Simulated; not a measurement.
# InSb: energy against volume

InSb (zinc blende, F-43m, 33.537 Å³/atom and stress up to 0.01 GPa in the relaxed cell, cube axes along x, y and z) under an equal strain ε along all three axes. LDA in a plane-wave DFT program (PAW, default set), 420 eV, 13×13×13 Γ-centred mesh, Fermi-Dirac smearing 0.05 eV; ions are relaxed, or left where forces stay under 0.02 eV/Å, within the symmetry of each cell.

Here V stands for volume and E for E less E0.

```
volume (Å³/atom)  E less E0 (meV/atom)  pressure (GPa)
----------------  --------------------  --------------
31.565                           18.95            3.26
32.051                           10.46            2.35
32.541                            4.56            1.51
33.037                            1.12            0.73
33.537                            0.00            0.00
34.043                            1.08           -0.67
34.553                            4.22           -1.29
35.069                            9.32           -1.86
35.590                           16.26           -2.39
36.647                               ?               ?
```

Fit E against V with the third-order Birch-Murnaghan form, a cubic in V^(-2/3), and predict the withheld value at V = 36.647.

With u = V^(-2/3) - 0.0962, the rows have u = 0.0039220, 0.0029073, 0.0019099, 0.0009254, -0.0000423, -0.0009976, -0.0019367, -0.0028636, -0.0037767. Least squares gives E = 0.006 + 102.8·u + 1185872·u² + 5024359·u³. Residuals (row less fit): -0.003, 0.008, -0.003, -0.001, -0.004, 0.001, 0.002, 0.002, -0.002; standard error 0.005 (degrees of freedom: 5). Its minimum lies at u = -0.0000434, so V0 = (0.0961566)^(-3/2) = 33.54. There d²E/du² = 2370000 and d³E/du³ = 3.015e7, so B0 = (4/9) × 33.54^(-7/3) × 2370000 × 0.160218 = 46.5 GPa (the last factor turns the table's units into GPa). At the withheld row, u = -0.0055625, so E = 0.006 + 102.8 × (-0.0055625) + 1185872 × (-0.0055625)² + 5024359 × (-0.0055625)³ = 35.262 meV/atom. The calculation gives 35.23 meV/atom, 0.032 meV/atom below the prediction (0.1 % of the range of E in the table). The row lies outside the fitted rows, so this is an extrapolation. The scatter of the fitted rows lies at the last printed digit.

Spin-orbit coupling is left out, which can shift these values for the heavy elements here. Other structures, which can take over under pressure, weren't tried. The same form fitted to the pressure column gives B0' = 4.8. Rows are the converged runs of the series near zero and its far end; series whose fitted rows scatter by over a few per cent of the range, as at a crossing or softening among them, aren't shown in this form.
